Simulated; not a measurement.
Cell and atoms of amorphous C72:

```yaml
crystal:
  lattice:
    - [8.49244, 0.38338, -0.04532]
    - [0.38338, 8.22074, -0.22804]
    - [-0.04532, -0.22804, 8.93167]
  atoms:
    - { symbol: C, position: [0.73931, 0.79506, 0.30921] }
    - { symbol: C, position: [0.41211, 0.46521, 0.84133] }
    - { symbol: C, position: [0.95617, 0.95238, 0.29806] }
    - { symbol: C, position: [0.84342, 0.75880, 0.43600] }
    - { symbol: C, position: [0.66670, 0.40628, 0.02387] }
    - { symbol: C, position: [0.52687, 0.58016, 0.85546] }
    - { symbol: C, position: [0.23671, 0.34289, 0.30233] }
    - { symbol: C, position: [0.83024, 0.00874, 0.93791] }
    - { symbol: C, position: [0.32845, 0.61831, 0.30305] }
    - { symbol: C, position: [0.38043, 0.14618, 0.17123] }
    - { symbol: C, position: [0.48344, 0.02520, 0.65069] }
    - { symbol: C, position: [0.74641, 0.26490, 0.33797] }
    - { symbol: C, position: [0.80889, 0.38077, 0.10025] }
    - { symbol: C, position: [0.23630, 0.50271, 0.38379] }
    - { symbol: C, position: [0.94897, 0.68853, 0.68798] }
    - { symbol: C, position: [0.53930, 0.14416, 0.55280] }
    - { symbol: C, position: [0.13374, 0.63499, 0.07981] }
    - { symbol: C, position: [0.55841, 0.60820, 0.48739] }
    - { symbol: C, position: [0.06075, 0.49042, 0.10935] }
    - { symbol: C, position: [0.51273, 0.81775, 0.13882] }
    - { symbol: C, position: [0.20640, 0.05867, 0.38768] }
    - { symbol: C, position: [0.32258, 0.17058, 0.33606] }
    - { symbol: C, position: [0.55406, 0.87141, 0.87734] }
    - { symbol: C, position: [0.61379, 0.87356, 0.02925] }
    - { symbol: C, position: [0.28108, 0.49865, 0.74764] }
    - { symbol: C, position: [0.85409, 0.27778, 0.21577] }
    - { symbol: C, position: [0.48294, 0.74103, 0.81007] }
    - { symbol: C, position: [0.94487, 0.66889, 0.84705] }
    - { symbol: C, position: [0.58556, 0.24331, 0.31083] }
    - { symbol: C, position: [0.25523, 0.65606, 0.68860] }
    - { symbol: C, position: [0.57608, 0.99888, 0.78552] }
    - { symbol: C, position: [0.36100, 0.77704, 0.70350] }
    - { symbol: C, position: [0.97713, 0.84917, 0.41864] }
    - { symbol: C, position: [0.76175, 0.93069, 0.06443] }
    - { symbol: C, position: [0.48035, 0.65635, 0.35560] }
    - { symbol: C, position: [0.24853, 0.93577, 0.03136] }
    - { symbol: C, position: [0.77456, 0.15711, 0.71430] }
    - { symbol: C, position: [0.67658, 0.52953, 0.91884] }
    - { symbol: C, position: [0.10875, 0.83646, 0.50996] }
    - { symbol: C, position: [0.03823, 0.15103, 0.81338] }
    - { symbol: C, position: [0.58052, 0.75389, 0.27111] }
    - { symbol: C, position: [0.92536, 0.20507, 0.70916] }
    - { symbol: C, position: [0.23102, 0.94361, 0.50241] }
    - { symbol: C, position: [0.01549, 0.22265, 0.22261] }
    - { symbol: C, position: [0.29760, 0.21622, 0.92484] }
    - { symbol: C, position: [0.06404, 0.07418, 0.29856] }
    - { symbol: C, position: [0.81798, 0.90555, 0.21524] }
    - { symbol: C, position: [0.53782, 0.31624, 0.03765] }
    - { symbol: C, position: [0.51114, 0.23399, 0.16611] }
    - { symbol: C, position: [0.72000, 0.06644, 0.82345] }
    - { symbol: C, position: [0.11499, 0.35115, 0.19599] }
    - { symbol: C, position: [0.17654, 0.37190, 0.71678] }
    - { symbol: C, position: [0.17739, 0.23652, 0.81258] }
    - { symbol: C, position: [0.79535, 0.26881, 0.48852] }
    - { symbol: C, position: [0.99284, 0.02587, 0.91112] }
    - { symbol: C, position: [0.69041, 0.19777, 0.58429] }
    - { symbol: C, position: [0.41696, 0.32688, 0.92971] }
    - { symbol: C, position: [0.82405, 0.68480, 0.57696] }
    - { symbol: C, position: [0.26694, 0.68537, 0.16686] }
    - { symbol: C, position: [0.10886, 0.68944, 0.60171] }
    - { symbol: C, position: [0.67443, 0.62448, 0.56942] }
    - { symbol: C, position: [0.91373, 0.48296, 0.04074] }
    - { symbol: C, position: [0.47906, 0.19114, 0.41457] }
    - { symbol: C, position: [0.94340, 0.29637, 0.57735] }
    - { symbol: C, position: [0.13068, 0.52739, 0.49901] }
    - { symbol: C, position: [0.83793, 0.57683, 0.92492] }
    - { symbol: C, position: [0.06716, 0.72951, 0.95811] }
    - { symbol: C, position: [0.10703, 0.89618, 0.96284] }
    - { symbol: C, position: [0.35698, 0.92447, 0.61845] }
    - { symbol: C, position: [0.30066, 0.09977, 0.03889] }
    - { symbol: C, position: [0.34540, 0.81399, 0.10975] }
    - { symbol: C, position: [0.07415, 0.38955, 0.58543] }
```

The numbers are results of PBE, scalar-relativistic without spin-orbit coupling (plane waves to 420 eV, PAW), not measurements. Neutral PBE cell, which sets geometry, pressure and energy: sampling: a 2×2×2 Γ-centred mesh; Fermi-Dirac width 0.05 eV; no spin polarisation.

A CHGNet melt-quench gave the starting glass, which DFT then relaxed. The hot cell was widened where its pressure passed 15 GPa and brought back towards the set density. It is the lowest in DFT energy of 2 quenches. It is a model cell: composition and starting density were chosen by hand, and all elements were melted together. No dispersion term was used. A short ab initio anneal came between quench and relaxation. Its density started from a set value of 3.00 and ended at 2.31 g/cm³. The simulated quench (nominally 250 K/ps over its main leg) is rapid and tends to freeze in more defects than a deposited or slowly cooled glass has. One small periodic cell is one sample of the glass; other quenches scatter about these values. The volume was held where the preparation left it and the shape relaxed.

Task: Give the pressure, the energy against reference phases and the spacing of the highest filled and lowest empty levels.

Result: 
- Pressure on a 2×2×2 Γ-centred mesh = 2.15 GPa
- Largest force and stress component on that mesh (the relaxation ran on one k-point at (1/4, 1/4, 1/4)) = 0.35 eV/Å and 3.4 GPa
- Energy relative to graphite (lowest mix at this level among the phases computed, not always the ambient ones) = 0.407 eV/atom
- Gap on a 2×2×2 Γ-centred mesh (PBE) = within the smearing (under twice its width)

Task: At PBE and the zone centre, how localised are the states just below and above the Fermi level (participation number: the atoms over which a state spreads)?

Result: The highest filled state is spread over 35.8 atoms' worth, largest on C69, with weights by element (charge in smoothed Voronoi cells) C 1.00. The lowest empty state is spread over 26.3 atoms' worth, largest on C7, with weights by element (charge in smoothed Voronoi cells) C 1.00.

On the 2×2×2 mesh the levels at the Fermi energy are partly filled, while at the zone centre alone a gap of 0.405 eV stays open. A closed spacing in one fast-quenched cell at PBE doesn't show the material to be a metal.

Bonds are counted up to C-C 1.72 Å.

A PBE run started with 1 μB on atoms that lack a bond or may hold spare charge lost its moments; other starts weren't tried.
